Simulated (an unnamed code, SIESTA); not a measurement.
An unnamed-code input for a self-consistent single point of SrP2Os2 (I4/mmm, 5 atoms in the cell) (DFT, PBEsol, plane waves, PAW files made with PBE):

Unnamed-code input:
```yaml
crystal:
  lattice:
    - [-1.988841, 1.988841, 5.585294]
    - [1.988841, -1.988841, 5.585294]
    - [1.988841, 1.988841, -5.585294]
  atoms:
    - { symbol: Sr, position_ang: [0.000000, 0.000000, 0.000000] }
    - { symbol: P, position_ang: [-0.000000, 0.000000, 3.908030] }
    - { symbol: P, position_ang: [0.000000, -0.000000, 7.262558] }
    - { symbol: Os, position_ang: [-0.000000, 1.988841, 2.792647] }
    - { symbol: Os, position_ang: [1.988841, 0.000000, 2.792647] }
basis:
  ecutwfc: 420.0
kpoints:
  mp_grid:
    grid: [7, 7, 7]
hamiltonian:
  xc: pbesol
  pseudopotentials:
    paw: { folder: ./paw }
    kind: paw
scf:
  occupations:
    method: fermi_dirac
    width: 0.1
output:
  forces: true
  eigenvalues: true
  stress: true
```

Task: Give the SIESTA input for the same structure, mesh, smearing and functional.

Result: One input that does it (others would too):

```
# files in the folder: Sr.psml P.psml Os.psml (PseudoDojo PBEsol standard)
SystemName  Sr(POs)2
SystemLabel Sr(POs)2

NumberOfAtoms                5
NumberOfSpecies              3
%block ChemicalSpeciesLabel
  1 38 Sr
  2 15 P
  3 76 Os
%endblock ChemicalSpeciesLabel
LatticeConstant              1.0 Bohr
%block LatticeVectors
    -3.758364795    3.758364795   10.554675986
     3.758364795   -3.758364795   10.554675986
     3.758364795    3.758364795  -10.554675986
%endblock LatticeVectors
AtomicCoordinatesFormat      Ang
%block AtomicCoordinatesAndAtomicSpecies
     0.000000000    0.000000000    0.000000000  1
    -0.000000000    0.000000000    3.908030212  2
     0.000000000   -0.000000000    7.262557788  2
    -0.000000000    1.988841000    2.792647000  3
     1.988841000    0.000000000    2.792647000  3
%endblock AtomicCoordinatesAndAtomicSpecies

XC.functional                GGA
XC.authors                   PBEsol
PAO.BasisSize                DZP
PAO.EnergyShift              0.01 Ry
MeshCutoff                   300 Ry
%block kgrid.MonkhorstPack
    7   0   0  0.0
    0   7   0  0.0
    0   0   7  0.0
%endblock kgrid.MonkhorstPack
OccupationFunction           FD
ElectronicTemperature        0.1 eV

MaxSCFIterations             150
SCF.Mixer.Method             Broyden
SCF.Mixer.Weight             0.2
SCF.Mixer.History            6
SCF.DM.Tolerance             1.0E-04
Diag.ParallelOverK           true
WriteForces                  true
Charge.Mulliken              end
```

Basis, cutoffs, solver keys and any potentials are the target program's own. This input uses DFT, GGA PBEsol, numerical atomic orbitals DZP, PseudoDojo PBEsol standard norm-conserving potentials (rewritten from UPF to PSML).

The starting cell comes from a database of computed structures (which also holds hypothetical and non-ambient phases and stackings), without a prior relaxation at this level. For this run, on top of that: lattice scaled by 0.98.
